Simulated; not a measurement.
CaCd2As2 (space group P-3m1, No. 164)

CaCd₂As₂ is taken in the trigonal space group P-3m1 (No. 164), Pearson symbol hP5. Cell: a = b = 4.4468 Å, c = 7.2276 Å, α = β = 90.00°, γ = 120.00°. Ca on 1a is surrounded by 6 As at 3.081 Å and 6 Cd at 3.686 Å. Cd on 2d is coordinated by 3 As at 2.735 Å and 1 As at 2.880 Å and 3 Cd at 3.217 Å and 3 Ca at 3.686 Å. As on 2d is surrounded by 3 Cd at 2.735 Å and 1 Cd at 2.880 Å and 3 Ca at 3.081 Å. (Neighbours: up to the widest gap in distance over summed covalent radii, below 1.35, at either atom; cation-cation and far metal-metal contacts left out.)

Method: Kohn–Sham DFT with the PBE functional, run with PAW and 420 eV plane waves, no spin-orbit coupling. k-mesh 9×9×5 (Γ-centred); smearing 0.05 eV (Fermi–Dirac).

The volume per atom comes out as 24.75 Å³ and the density is 5.56 g/cm³. The band gap is 0.21 eV, direct at Γ, the lowest conduction-band minima above the VBM is Γ 0.21 eV; M (1/2, 0, 0) 1.04 eV and the total energy comes out as -5608.209 eV/atom (σ→0; compares only within this code and set-up).

Stability against distortions was not tested. The zero or small gap of CaCd2As2 can change with the level of theory.
